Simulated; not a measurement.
MoSi₂N₄ (model structure, P6₃/mmc, No. 194, 14 atoms in the cell) was calculated with dielectric-dependent PBEsol hybrid (PAW).

The run printed, among other lines:

```
WARN output.stress: scf.exx.energy_threshold = 1e-6 eV is looser than the 1.4e-7 eV advised for a stress under a hybrid functional (1e-8 eV for each atom of …
WARN: a calculation of the host crystal, for the fraction of exact exchange …
Crystal: 14 atoms, lattice volume = 149.713 Å³
Basis set: ecut = 460 eV, 3313 PW (Γ), exchange–correlation on 48×48×300 points (8 copies of the dense FFT grid, shifted against one another)
Bands: 56, of which v1, the nominal top of the filled ones, is band 42 counted from 1 (41 counted from 0)
Symmetry: 24 space group operations
Space group: P63/mmc (ITA 194), of the structure as read, at distance tolerance 5.3e-5 Å
k-points: 12 of 81
SCF iter   1: F=—  HF=-15323.805668 eV  |F-HF|=—  |Δ(HF+E_count)|=         —  Δρ=1.24e-2  dr2=1.85e-1
SCF iter   2: F=—  HF=-15323.771703 eV  |F-HF|=—  |Δ(HF+E_count)|=   3.40e-2  Δρ=5.18e-3  dr2=3.87e-2
  ...
Crystal: 14 atoms, lattice volume = 149.713 Å³
Initial density: handed on by an earlier stage of this run
Functional: x = 0.8600598621248767 pbesol(κ = 0.804, μ = 0.12345679012345678) + 0.13994013787512327 exact, c = pbesol(β = 0.046)
Crystal: 14 atoms, lattice volume = 149.713 Å³
SCF iter   3: F=—  HF=-15361.967638 eV  |F-HF|=—  |Δ(HF+E_count)|=   7.37e-8  Δρ=2.05e-6  dr2=5.60e-9
SCF iter   4: F=-15361.967638 eV  HF=-15361.967638 eV  |F-HF|=1.82e-12  |Δ(HF+E_count)|=  5.86e-10  Δρ=7.32e-7  dr2=3.40e-10
SCF 3 converged in 4 iterations: F = -15361.967638 eV  dr2 = 3.40e-10
Free energy (F): -15361.967638 eV
Internal energy: -15361.967638 eV  (E = F + TS)
E sigma→0 (E₀):  -15361.967638 eV
Fermi energy:    11.950356 eV
--- Forces (eV/Å), atoms counted from 1 ---
  atom   1  Mo    -0.00000000    -0.00000000    -0.00000000
  atom   2  Mo     0.00000000     0.00000000     0.00000000
  atom   3  N     -0.00000000    -0.00000000    -0.33287937
  atom   4  N     -0.00000000     0.00000000    -0.33287937
  atom   5  N     -0.00000000     0.00000000     0.33287937
  atom   6  N     -0.00000000    -0.00000000     0.33287937
  atom   7  Si    -0.00000000    -0.00000000     0.02711170
  atom   8  Si     0.00000000     0.00000000     0.02711170
  atom   9  Si     0.00000000     0.00000000    -0.02711170
  atom  10  Si    -0.00000000    -0.00000000    -0.02711170
  atom  11  N      0.00000000     0.00000000    -0.30501347
  atom  12  N     -0.00000000    -0.00000000    -0.30501347
  atom  13  N     -0.00000000    -0.00000000     0.30501347
  atom  14  N      0.00000000     0.00000000     0.30501347
--- Stress (GPa, compression-positive) ---
       -4.786037       0.000000      -0.000000
        0.000000      -4.786037      -0.000000
       -0.000000      -0.000000      -3.672411
  P = ⅓ Tr σ = -4.4148 GPa (-44.148 kbar)
```

Q: Write an input file that could have produced this run (the log leaves some choices open).

A: One answer among several that fit: 
Input:
```yaml
crystal:
  lattice:
    - [2.8921313784, -0.000000287, 0.0]
    - [-1.4460654407, 2.5046593883, 0.0]
    - [0.0, 0.0, 20.6677391661]
  atoms:
    - { symbol: Mo, position: [0.3333333333, 0.6666666667, 0.25] }
    - { symbol: Mo, position: [0.6666666667, 0.3333333333, 0.75] }
    - { symbol: N, position: [0.6666666667, 0.3333333333, 0.310147407] }
    - { symbol: N, position: [0.3333333333, 0.6666666667, 0.810147407] }
    - { symbol: N, position: [0.3333333333, 0.6666666667, 0.689852593] }
    - { symbol: N, position: [0.6666666667, 0.3333333333, 0.189852593] }
    - { symbol: Si, position: [0.6666666667, 0.3333333333, 0.3942956387] }
    - { symbol: Si, position: [0.3333333333, 0.6666666667, 0.8942956387] }
    - { symbol: Si, position: [0.3333333333, 0.6666666667, 0.6057043613] }
    - { symbol: Si, position: [0.6666666667, 0.3333333333, 0.1057043613] }
    - { symbol: N, position: [0.0, 0.0, 0.4189387204] }
    - { symbol: N, position: [0.0, 0.0, 0.9189387204] }
    - { symbol: N, position: [0.0, 0.0, 0.5810612796] }
    - { symbol: N, position: [0.0, 0.0, 0.0810612796] }
  host: atoms
basis:
  ecutwfc: 460
  ecutrho_ratio: 4
  xc_grid: 2
kpoints:
  mp_grid: { grid: [9, 9, 1] }
hamiltonian:
  xc:
    exchange: pbesol
    correlation: pbesol
    exx: { coeff: inverse_dielectric }
  dispersion: none
  pseudopotentials: { kind: paw }
scf:
  occupations: { method: fermi_dirac, width: 0.01 }
  convergence: { dr2_threshold: 0.0000000014 }
output:
  forces: true
  stress: true
  eigenvalues: true
```

The PAW data were made under PBE.

Note: the relaxation could raise the start's symmetry but not lower it, so the cell can be a saddle point. Note: cell and atoms aren't relaxed at this level (largest force component 0.33 eV/Å, pressure -4.4 GPa). Note: the cell has widely spaced layers, whose spacing comes from a PBE-D3(BJ) geometry; the level here has no dispersion term, so its stress across the layers lacks that attraction.

A model structure was made by putting elements into a prototype or built by hand; it is no filed structure, need not be a known phase, and can be a saddle point held by its symmetry.
